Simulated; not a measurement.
Reference: BAs (F-43m), PBE with spin-orbit coupling, rigid bands (plane waves, PAW); axes and stresses refer to this cell.

```
AsB
1.0
    0.00000     2.38394     2.38394
    2.38394     0.00000     2.38394
    2.38394     2.38394     0.00000
B As
1 1
Direct
  0.00000   0.00000   0.00000
  0.25000   0.25000   0.25000
```

* **band gap**: 1.12 eV
* **Seebeck coefficient, n-type 1e19 cm⁻³**: -324 μV/K
* **electron conductivity mass**: 0.31 mₑ

| Change | band gap | Seebeck coefficient, n-type 1e19 cm⁻³ | electron conductivity mass |
|---|---|---|---|
| biaxial stress in (001) of -3.2 GPa (compression positive) | ___ | -235 μV/K | 0.31 mₑ |
| hydrostatic pressure of -3.2 GPa (compression positive) | 1.14 eV | -324 μV/K | ___ |
| uniaxial stress along [001] of 9.6 GPa (compression positive) | 0.40 eV | -233 μV/K | 0.31 mₑ |
| uniaxial stress along [110] of -16 GPa (compression positive) | 0.30 eV | -275 μV/K | ___ |
| uniaxial stress along [110] of -3.2 GPa (compression positive) | 1.01 eV | -260 μV/K | 0.31 mₑ |
| uniaxial stress along [110] of -9.6 GPa (compression positive) | 0.71 eV | -279 μV/K | ___ |

Complete the blanks.


- biaxial stress in (001) of -3.2 GPa (compression positive), band gap: 0.92 eV
- hydrostatic pressure of -3.2 GPa (compression positive), electron conductivity mass: 0.31 mₑ
- uniaxial stress along [110] of -16 GPa (compression positive), electron conductivity mass: 0.37 mₑ
- uniaxial stress along [110] of -9.6 GPa (compression positive), electron conductivity mass: 0.35 mₑ

Masses are for dilute carriers at 300 K, harmonic means over directions unless an axis is named. Seebeck coefficients are for the stated density at 300 K, with one relaxation time for all states and whether or not that doping can be reached. Stresses and pressures are the targets of the relaxation.  The structure type is held under load, also where the real crystal would transform.
